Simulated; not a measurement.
Al (fcc), Σ19 (331) [1-10] symmetric tilt. One Li atom replaces one Al atom in a bicrystal of 36 atoms (one solute to 36 Å² of one boundary, a high coverage); atoms relaxed, cell held. Energies count from the site farthest from both boundaries, which lies only 4.0 Å away; negative means that the solute is drawn to the site. The cell is neutral. k-points: Γ-centred 3×11×2 mesh; occupations: Fermi-Dirac, 0.10 eV; spin polarisation not allowed. Scalar-relativistic, no spin-orbit coupling.

Sites tried, by distance from the nearest boundary plane (Å): 0.00, 0.00, 1.31, 1.85.

Question: Does Li segregate by the program with PBE, and with what energy at each site?

Answer: 0.00 Å: -0.05 eV; 0.00 Å: -0.05 eV; 1.31 Å: 0.07 eV; 1.85 Å: -0.02 eV. The most favoured site tried binds it by 0.05 eV.
